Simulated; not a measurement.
We look at the energy of the reaction as written. Reaction: Sn (white tin) + 2 Se (P3₁21) → cell A. The sign is products less reactants.

Cell A: a layer of SnSe2 (CdI2 type, P-3m1), 3 atoms, hexagonal cell of 3.84 Å (12.8 Å²), symmetry P-3m1 within 0.02 Å, 3.2 Å thick under 16 Å of vacuum, in-plane vectors held at the crystal's; planes from bottom to top: Se | Sn | Se; all atoms within 0.5 Å of the crystal's sites, in a cell too small to show a reconstruction; spin state with PBE: run without spin, k-point mesh 9×9×1.
```yaml
crystal:
  lattice:
    - [3.83996, 0.00000, 0.00000]
    - [-1.91998, 3.32551, 0.00000]
    - [0.00000, 0.00000, 18.91862]
  atoms:
    - { symbol: Se, position: [0.66667, 0.33333, 0.41568] }
    - { symbol: Sn, position: [0.00000, 0.00000, 0.50000] }
    - { symbol: Se, position: [0.33333, 0.66667, 0.58432] }
```

Reference: Sn (white tin, I4₁/amd), 2 atoms in the cell, k-point mesh 22×22×22 on the run's own vectors. Conventional cell: a = 5.8626 Å, b = 5.8626 Å, c = 3.1683 Å, α = 90.00°, β = 90.00°, γ = 90.00°.

Reference: Se (P3₁21), 3 atoms in the cell, k-point mesh 12×12×8 on the run's own vectors. Conventional cell: a = b = 4.0658 Å, c = 5.1310 Å, α = β = 90.00°, γ = 120.00°.

Computed with an electronic-structure code (plane waves, PAW), the program's default PAW set, cutoff 420 eV, 500 eV for r2SCAN. The structures are at rest with PBE+D3(BJ), within the held lattices; other levels are single points on them. HSE06 runs on coarser k-point meshes, mended by the PBE difference between the two meshes. Some cells are metallic or hold partly filled levels, where a hybrid on a coarse mesh is less sure. Neutral cells; Fermi-Dirac smearing of at most 0.10 eV in the solids, energies taken to zero width. The lattices are those relaxed with PBE+D3(BJ), so at other levels the solids can be strained, which adds to the spread. A dispersion term (D3(BJ), or D4 for r2SCAN) was computed beside these levels and is taken off wherever the name lacks it. Nuclei at rest; no vibrational terms. Spin-orbit coupling is left out.

**Question.** What value does r2SCAN give?

**Answer.** -1.43 eV, for Sn (white tin) + 2 Se (P3₁21) → cell A.

**Question.** What do the other levels give, and how wide is the spread?

**Answer.** 
| Level | value (eV) | less r2SCAN |
|---|---|---|
| PBE | -1.12 | 0.31 |
| PBE+D3(BJ) | -0.77 | 0.66 |
| r2SCAN+D4 | -1.27 | 0.16 |
| HSE06 | -1.42 | 0.01 |

The levels shown span 0.66 eV, from r2SCAN (-1.43) to PBE+D3(BJ) (-0.77).

The program is a code for electronic structure.
